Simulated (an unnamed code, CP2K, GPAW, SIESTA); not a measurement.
MoS2 (P6_3/mmc, 6 atoms in the cell; layers stacked with Mo directly above Mo, unlike natural 2H molybdenite, which has the same space group) computed with different codes at matched settings

Band-structure calculation.

```xyz
6
Lattice="3.2103 0.0000 0.0000 -1.6051 2.7802 0.0000 0.0000 0.0000 13.2812" Properties=species:S:1:pos:R:3 pbc="T T T"
Mo     0.0000     0.0000     3.3203
Mo     0.0000     0.0000     9.9609
S      0.0000     1.8535     4.8840
S      1.6051     0.9267     8.3972
S      1.6051     0.9267    11.5246
S      0.0000     1.8535     1.7566
```

Shared settings, as the unnamed code writes them: kpoints.mp_grid.grid = 6 6 2; scf.occupations.method = fixed. Potentials and cutoffs stand in the table.

```json
[
 {"code": "CP2K", "model": "PBE, GPW, DZVP-MOLOPT-SR-GTH basis, GTH-PBE potentials (GTH_POTENTIALS)", "gap along the path (eV)": "1.09", "smallest direct gap (eV)": "1.62", "cutoff": "grid 500 Ry"},
 {"code": "GPAW", "model": "PBE, GPAW PAW datasets PBE (gpaw-data 1.0.1)", "gap along the path (eV)": "1.08", "smallest direct gap (eV)": "1.58", "cutoff": "600 eV"},
 {"code": "SIESTA", "model": "GGA PBE, numerical atomic orbitals DZP, PseudoDojo PBE standard norm-conserving potentials (rewritten from UPF to PSML)", "gap along the path (eV)": "1.06", "smallest direct gap (eV)": "1.57", "cutoff": "grid 300 Ry"},
 {"code": "unnamed code", "model": "PBE, default PAW files", "gap along the path (eV)": "1.09", "smallest direct gap (eV)": "1.60", "cutoff": "420 eV"}
]
```

The spread over the programs that give each value: gap along the path within 0.03 eV; smallest direct gap within 0.05 eV.

CP2K and SIESTA use small atom-centred bases, whose incompleteness enters pressures, forces and empty levels differently from a plane-wave cutoff.

The starting cell comes from a database of computed structures (which also holds hypothetical and non-ambient phases and stackings), without a prior relaxation at this level. Its lattice was rescaled by a random factor within 2.5 % of one.

Left out of this page: Quantum ESPRESSO (not drawn, or without a comparable value); ABINIT (failed or unconverged).

Keys are those of the unnamed code.
